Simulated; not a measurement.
## LiF under a change: biaxial strain −2.50 %, plane normal [001], relaxed out of plane

The reference is LiF in the rock salt structure (space group Fm-3m, No. 225; a = 4.068 Å). Axes: x, y, z lie along the cube axes.

Modification: biaxial strain −2.50 %, plane normal [001], relaxed out of plane (Cartesian); in-plane vectors clamped, the third vector and the atoms free.

Method: PBE, no spin-orbit coupling. Γ-centred 14×14×14 mesh, Fermi–Dirac width 0.05 eV.

Volume per atom: 8.19 Å³ (base 8.42 Å³)
Energy relative to the base (free energy F): +4.2 meV/atom
Pressure (mean of the normal stresses, compression positive): 2.26 GPa (base 0.00 GPa)
Band gap: 9.00 eV (base 8.83 eV)
Gap character: direct at Γ (base direct at Γ)
Electron mass: 0.88 mₑ (at Γ) (base 0.86 mₑ (at Γ))
Valence-band top at Γ (three highest levels, from the VBM): 0.00, -0.10, -0.10 eV
Out-of-plane strain: +2.36 %
Ratio −ε⊥/ε∥: 0.94

Masses are band curvatures over ±0.01 Å⁻¹ around the edge. Stability against distortions was not tested. k-point labels follow each cell's own Brillouin zone.
